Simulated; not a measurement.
The parent structure is MoS$_{2}$ in the 3R-MoS2 type structure (space group R3m, No. 160; layered, stacked along the Cartesian z axis).

```xyz
3
Lattice="1.5578 0.8994 5.7855 -1.5578 0.8994 5.7855 0.0000 -1.7988 5.7855" Properties=species:S:1:pos:R:3 pbc="T T T"
Mo     0.0000     0.0000     0.0007
S      0.0000     0.0000    13.1296
S      0.0000     0.0000    10.0110
```

Cartesian axes are those of the cell as printed.

Computed with PBEsol-D3(BJ) (PAW, scalar-relativistic without spin-orbit coupling).

One thing is altered: uniaxial strain ε_yy = −5.57 %, all other strain components held at zero, atoms relaxed at fixed cell.

Q: Predict the new largest internal atomic displacement and stress.

A: The largest internal atomic displacement comes out as 0.030 Å; the stress (xx, yy, zz, yz, xz, xy; compression positive) amounts to (4.23, 17.24, 1.59, -0.68, 0.00, 0.00) GPa.

No phonon test of stability was made.
